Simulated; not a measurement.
Cell of (AlSb)7/(InAs)5 zinc blende (001) superlattice on InP, relaxed at this level with a, b, angles of the cell held:

```xyz
24
Lattice="4.2147 0.0000 0.0000 0.0000 4.2147 0.0000 0.0000 0.0000 38.6289" Properties=species:S:1:pos:R:3 pbc="T T T"
Al     0.0000     0.0000    -0.0826
Sb     2.1074     0.0000     1.5336
Al     2.1074     2.1074     3.1447
Sb     0.0000     2.1074     4.7615
Al     0.0000     0.0000     6.3767
Sb     2.1074     0.0000     7.9928
Al     2.1074     2.1074     9.6082
Sb     0.0000     2.1074    11.2245
Al     0.0000     0.0000    12.8400
Sb     2.1074     0.0000    14.4562
Al     2.1074     2.1074    16.0719
Sb     0.0000     2.1074    17.6873
Al     0.0000     0.0000    19.3055
Sb     2.1074     0.0000    20.8996
In     2.1074     2.1074    22.7353
As     0.0000     2.1074    24.3351
In     0.0000     0.0000    25.9424
As     2.1074     0.0000    27.5465
In     2.1074     2.1074    29.1498
As     0.0000     2.1074    30.7543
In     0.0000     0.0000    32.3563
As     2.1074     0.0000    33.9597
In     2.1074     2.1074    35.5605
As     0.0000     2.1074    37.1852
```

Method: PBE (plane waves to 420 eV, PAW). Scalar-relativistic, without spin–orbit coupling. Its k-point mesh 7×7×1, Fermi–Dirac width 0.01 eV.

Task: Give the plane-averaged electrostatic potential energy of an electron along the normal (the smooth PAW potential), about its mean over the cell.

Result: 
```
z (Å) | V (eV)
    0.000 | ###################### 0.97
    0.429 | #################### 0.68
    0.858 | ############### -0.10
    1.288 | ######### -1.06
    1.717 | ######### -1.13
    2.146 | ############## -0.28
    2.575 | ################### 0.58
    3.004 | ###################### 0.99
    3.434 | ##################### 0.90
    3.863 | ################## 0.38
    4.292 | ############ -0.65
    4.721 | ######## -1.23
    5.151 | ########## -0.83
    5.580 | ################# 0.21
    6.009 | ##################### 0.82
    6.438 | ###################### 1.01
    6.867 | #################### 0.69
    7.297 | ############### -0.06
    7.726 | ######### -1.05
    8.155 | ######## -1.17
    8.584 | ############## -0.34
    9.013 | ################### 0.55
    9.443 | ###################### 0.97
   10.015 | #################### 0.78
   10.444 | ################ 0.13
   10.873 | ########## -0.91
   11.303 | ######## -1.22
   11.732 | ############ -0.56
   12.161 | ################## 0.42
   12.590 | ##################### 0.91
   13.019 | ###################### 0.96
   13.449 | ################### 0.54
   13.878 | ############# -0.37
   14.307 | ######## -1.18
   14.736 | ######### -1.03
   15.165 | ############### -0.03
   15.595 | #################### 0.70
   16.024 | ###################### 1.01
   16.453 | ##################### 0.80
   16.882 | ################# 0.18
   17.311 | ########## -0.87
   17.741 | ######## -1.23
   18.170 | ############ -0.62
   18.599 | ################## 0.40
   19.028 | ##################### 0.90
   19.458 | ##################### 0.96
   19.887 | ################## 0.47
   20.316 | ############# -0.40
   20.745 | ######### -1.12
   21.174 | ########## -0.86
   21.604 | ################### 0.48
   22.033 | ################## 0.36
   22.462 | ### -2.02
   22.891 | # -2.40
   23.320 | ############ -0.59
   23.750 | #################### 0.76
   24.179 | ############################# 2.13
   24.608 | ########################### 1.79
   25.037 | ################### 0.52
   25.466 | ######### -1.14
   25.896 |  -2.54
   26.325 | ###### -1.62
   26.754 | ################# 0.28
   27.183 | ######################### 1.47
   27.612 | ############################## 2.31
   28.042 | ###################### 1.03
   28.471 | ############### -0.15
   29.043 |  -2.47
   29.472 | #### -1.88
   29.902 | ################ 0.11
   30.331 | ####################### 1.27
   30.760 | ############################## 2.34
   31.189 | ####################### 1.22
   31.618 | ################ 0.05
   32.048 | #### -1.94
   32.477 | # -2.46
   32.906 | ########### -0.75
   33.335 | #################### 0.69
   33.764 | ############################ 2.04
   34.194 | ########################### 1.92
   34.623 | ################### 0.57
   35.052 | ########## -0.98
   35.481 |  -2.52
   35.911 | ##### -1.76
   36.340 | ################# 0.25
   36.769 | ####################### 1.21
   37.198 | ############################ 2.07
   37.627 | ################### 0.54
   38.057 | ################ 0.09
   38.486 | ##################### 0.93
```
